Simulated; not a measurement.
Bader charge (e) of the atoms of the slab's upper half, from the top down, for a constructed model of the (0001) surface of hcp Ti, a layer of Cr in place of the third plane (bottom of the slab: a bare face, its two planes held).

These are PBE (plane waves to 420 eV, PAW) values and carry that method's errors.

Slab: 6 atoms, 11.4 Å thick at the start; k 15x15x1, smearing 0.1 eV, dipole-corrected; 2 atoms held, the rest relaxed; start symmetry kept, larger cells not searched; spin-polarised, ending with about 3.3 μB a cell; orders that need a larger cell were not tried, no spin-orbit, no U. In PBE it lies 0.15 eV a 1x1 cell over the lowest computed structure of the same composition (a layer of Cr in place of the second plane).

Question: The atoms and their depths (Å) are Ti6 0.00, Ti5 2.20, Cr4 4.30. Give the Bader charge (e) of each.

Answer: Ti6 -0.14, Ti5 0.47, Cr4 -0.70.
